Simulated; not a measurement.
A 16-atom cell of (Ta,W)N started in the rock salt structure, site fractions Ta 0.500, W 0.500, short-range order -0.33 in the first shell of the mixed sites (0 is random, a negative value favours unlike neighbours), space group P4/mmm at the end, an ordered arrangement that its symmetry holds. The mixed sublattice has 8 sites.

The mixing enthalpy is taken against the end members in the rock salt type (which need not be the stable form of TaN and WN), relaxed in the same cell and mesh, with TaN and WN held in the symmetric form, which may not be a minimum.

These are PBE (plane waves to 420 eV, PAW) values and carry that method's errors. Scalar-relativistic, without spin–orbit coupling; the runs are not spin-polarised; with elements this heavy it can move edges by tenths of an eV. Its k-point mesh 5×5×5, Fermi–Dirac width 0.05 eV.

```
cell   energy at zero smearing (eV)
-----  ----------------------------
TaN                      -82543.441
WN                       -86145.265
TaWN2                    -84344.554
```

Q: Work out the mixing enthalpy per mixed site and the interaction parameter Ω of a regular solution.

A: With x = 4/8 of the second end member, ΔH = [-84344.554 − 4/8 × (-82543.441) − 4/8 × (-86145.265)] / 8 = -25 meV against the separate end members. Ω = ΔH / x(1 − x) = -100 meV. This is an effective value for the ordered arrangement: a regular solution assumes random mixing, so the random alloy's Ω can differ.
